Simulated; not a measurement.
Start from InSb in the rock salt structure (space group Fm-3m, No. 225; a = 6.088 Å). Axes: x, y, z lie along the cube axes.

The values are results of r2SCAN/PAW, without spin-orbit coupling, not measurements.

One change was made to it. Results:

```tsv
quantity	base	after
energy relative to the base (free energy F)	0 meV/atom	+1.3 meV/atom
volume per atom	28.20 Å³	28.00 Å³
pressure	0.0 GPa	0.4 GPa
space group	Fm-3m (No. 225)	P-1 (No. 2)
```

Question: Which of these changes matches the shifts?
A. biaxial strain −2.26 %, plane normal [110]
B. strain (xx, yy, zz, yz, xz, xy) = (−0.71, +0.36, −0.35, −0.08, +0.99, −0.87) %
C. isotropic strain −1.11 %

Answer: B, strain (xx, yy, zz, yz, xz, xy) = (−0.71, +0.36, −0.35, −0.08, +0.99, −0.87) %. For comparison, the energy relative to the base in the other runs: biaxial strain −2.26 %, plane normal [110] gives +6.6 meV/atom; isotropic strain −1.11 % gives +5.6 meV/atom.

Relaxations can't break the symmetry they start with, and stability was not tested.
